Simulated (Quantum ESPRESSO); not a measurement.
Output of a Quantum ESPRESSO run (abridged):

```
     G-vector sticks info
     --------------------
     sticks:   dense  smooth     PW     G-vecs:    dense   smooth      PW
     Sum        2303    2303    647                70911    70911   10677

     bravais-lattice index     =            5
     lattice parameter (alat)  =      10.1560  a.u.
     unit-cell volume          =     670.2226 (a.u.)^3
     number of atoms/cell      =           10
     number of atomic types    =            2
     number of electrons       =        88.00
     number of Kohn-Sham states=           48
     kinetic-energy cutoff     =      85.0000  Ry
     charge density cutoff     =     340.0000  Ry
     scf convergence threshold =      1.0E-10
     mixing beta               =       0.7000
     number of iterations used =            8  plain     mixing
     Exchange-correlation= PBE
                           (   1   4   3   4   0   0   0)

     crystal axes: (cart. coord. in units of alat)
               a(1) = (   0.468651  -0.270576   0.840925 )
               a(2) = (   0.000000   0.541151   0.840925 )
               a(3) = (  -0.468651  -0.270576   0.840925 )

     reciprocal axes: (cart. coord. in units 2 pi/alat)
               b(1) = (  1.066892 -0.615970  0.396389 )
               b(2) = (  0.000000  1.231941  0.396389 )
               b(3) = ( -1.066892 -0.615970  0.396389 )

     ./Ga.upf
     Pseudo is Norm-conserving + core correction, Zval = 13.0
     Using radial grid of 1902 points,  6 beta functions with:

     ./O.upf
     Pseudo is Norm-conserving + core correction, Zval =  6.0
     Using radial grid of  936 points,  5 beta functions with:

     atomic species   valence    mass     pseudopotential
     Ga               13.00    69.72300     Ga( 1.00)
     O                 6.00    15.99900     O ( 1.00)

     12 Sym. Ops., with inversion, found ( 6 have fractional translation)

   Cartesian axes

     site n.     atom                  positions (alat units)
         1        Ga     tau(   1) = (   0.0000000   0.0000000   2.1584614  )
         2        Ga     tau(   2) = (   0.0000000   0.0000000   0.3643140  )
         3        Ga     tau(   3) = (   0.0000000   0.0000000   1.6257017  )
         4        Ga     tau(   4) = (   0.0000000   0.0000000   0.8970737  )
         5        O      tau(   5) = (   0.3265747   0.0244925   1.0511564  )
         6        O      tau(   6) = (  -0.3265747  -0.0244925   1.4716190  )
         7        O      tau(   7) = (  -0.1844985   0.2705757   1.0511564  )
         8        O      tau(   8) = (   0.1844985  -0.2705757   1.4716190  )
         9        O      tau(   9) = (  -0.1420762  -0.2950683   1.0511564  )
        10        O      tau(  10) = (   0.1420762   0.2950683   1.4716190  )

     number of k points=    13
                       cart. coord. in units 2pi/alat
        k(    1) = (   0.0000000   0.0000000   0.0000000), wk =   0.0312500
        k(    2) = (  -0.2667230  -0.1539926   0.0990972), wk =   0.1875000
        k(    3) = (   0.5334461   0.3079852  -0.1981944), wk =   0.0937500
   [... 10 lines left out ...]

     Dense  grid:    70911 G-vectors     FFT dimensions: (  60,  60,  60)

     Initial potential from superposition of free atoms

     starting charge      87.9893, renormalised to      88.0000

     Self-consistent Calculation

     iteration #  1     ecut=    85.00 Ry     beta= 0.70
     Davidson diagonalization with overlap
     ethr =  1.00E-02,  avg # of iterations =  2.0

     total energy              =    -809.59675826 Ry
     estimated scf accuracy    <       2.16492003 Ry

     iteration #  2     ecut=    85.00 Ry     beta= 0.70
     Davidson diagonalization with overlap
     ethr =  2.46E-03,  avg # of iterations =  2.7

     total energy              =    -810.26088603 Ry
     estimated scf accuracy    <       1.88208522 Ry

     iteration #  3     ecut=    85.00 Ry     beta= 0.70
     Davidson diagonalization with overlap
     ethr =  2.14E-03,  avg # of iterations =  2.0

     total energy              =    -810.58339268 Ry
     estimated scf accuracy    <       0.01375362 Ry

   [... 7 blocks of this kind left out ...]

     iteration # 11     ecut=    85.00 Ry     beta= 0.70
     Davidson diagonalization with overlap
     ethr =  1.83E-11,  avg # of iterations =  2.0

     total energy              =    -810.59366767 Ry
     estimated scf accuracy    <          3.4E-10 Ry

     iteration # 12     ecut=    85.00 Ry     beta= 0.70
     Davidson diagonalization with overlap
     ethr =  3.85E-13,  avg # of iterations =  4.2

     End of self-consistent calculation

          k = 0.0000 0.0000 0.0000 (  8857 PWs)   bands (ev):

    -9.0598  -7.1842  -7.1842  -7.1322  -7.1228  -7.1228  -3.1906  -3.1906
    -3.0970  -3.0970  -3.0451  -3.0056  -2.9860  -2.9860  -2.9448  -2.9448
    -2.9001  -2.9001  -2.8390  -2.8390  -2.8202  -2.8196  -2.5842  -2.5842
    -1.9950  -1.9950   2.5958   3.2764   4.5516   4.5516   5.5490   5.7840
     6.1882   6.1882   6.5011   8.6487   8.6487   9.1375   9.1375   9.3308
     9.3308   9.3441   9.4193   9.4193  12.2202  16.0960  16.3249  18.2860

          k =-0.2667-0.1540 0.0991 (  8860 PWs)   bands (ev):

    -8.7951  -7.4431  -7.2082  -7.1927  -7.1471  -7.1145  -3.1641  -3.1519
    -3.0941  -3.0891  -3.0425  -3.0224  -2.9725  -2.9633  -2.9617  -2.9581
    -2.9106  -2.9054  -2.8609  -2.8345  -2.8312  -2.7020  -2.6537  -2.5704
    -2.2030  -2.0800   2.9269   3.3069   3.8866   5.1441   5.4459   6.1168
     6.7495   7.1480   7.4251   7.4589   8.2258   8.2593   8.7590   8.9604
     9.0638   9.1210   9.4756   9.6171  13.7972  15.9314  16.7449  17.5813

   [... 11 blocks of this kind left out ...]

     highest occupied, lowest unoccupied level (ev):     9.6171   12.2202

!    total energy              =    -810.59366767 Ry
     estimated scf accuracy    <          4.6E-11 Ry

     The total energy is the sum of the following terms:
     one-electron contribution =    -222.08566233 Ry
     hartree contribution      =     195.43336039 Ry
     xc contribution           =    -218.58305246 Ry
     ewald contribution        =    -565.35831328 Ry

     convergence has been achieved in  12 iterations

     Forces acting on atoms (cartesian axes, Ry/au):

     atom    1 type  1   force =     0.00000000    0.00000000    0.00183152
     atom    2 type  1   force =    -0.00000000   -0.00000000   -0.00183152
     atom    3 type  1   force =     0.00000000    0.00000000   -0.00183152
     atom    4 type  1   force =     0.00000000    0.00000000    0.00183152
     atom    5 type  2   force =    -0.00016317   -0.00028263   -0.00000000
     atom    6 type  2   force =     0.00016317    0.00028263    0.00000000
     atom    7 type  2   force =     0.00032635    0.00000000    0.00000000
     atom    8 type  2   force =    -0.00032635    0.00000000    0.00000000
     atom    9 type  2   force =    -0.00016317    0.00028263    0.00000000
     atom   10 type  2   force =     0.00016317   -0.00028263   -0.00000000

     Total force =     0.003749     Total SCF correction =     0.000013

          total   stress  (Ry/bohr**3)                   (kbar)     P=       22.85
   0.00015349  -0.00000000   0.00000000           22.58       -0.00        0.00
   0.00000000   0.00015349   0.00000000            0.00       22.58        0.00
   0.00000000   0.00000000   0.00015904            0.00        0.00       23.40

   JOB DONE.
```

What input produced this log?

Other spellings and defaults could give the same log, and not every line can be read from it. The input that was run (DFT, PBE, plane waves, PseudoDojo standard norm-conserving (PBE) pseudopotentials):

```fortran
&control
   calculation = 'scf'
   prefix = 'run'
   outdir = './out'
   pseudo_dir = './'
   tprnfor = .true.
   tstress = .true.
/
&system
   ibrav = 5
   celldm(1) = 10.1560316989
   celldm(4) = 0.560732607921
   nat = 10
   ntyp = 2
   ecutwfc = 85
   occupations = 'fixed'
   nbnd = 48
/
&electrons
   conv_thr = 1e-10
/
ATOMIC_SPECIES
Ga    69.7230  Ga.upf
O     15.9990  O.upf
ATOMIC_POSITIONS angstrom
Ga    0.0000000000    0.0000000000   11.6003065399
Ga    0.0000000000    0.0000000000    1.9579474601
Ga    0.0000000000    0.0000000000    8.7370744601
Ga    0.0000000000    0.0000000000    4.8211795399
O     1.7551237287    0.1316311221    5.6492725000
O    -1.7551237287   -0.1316311221    7.9089815000
O    -0.9915577600    1.4541661748    5.6492725000
O     0.9915577600   -1.4541661748    7.9089815000
O    -0.7635659686   -1.5857972969    5.6492725000
O     0.7635659686    1.5857972969    7.9089815000
K_POINTS automatic
4 4 4  0 0 0
```

The starting cell comes from a database of computed structures (which also holds hypothetical and non-ambient phases and stackings), without a prior relaxation at this level. Its lattice was rescaled by a random factor within 2.5 % of one.
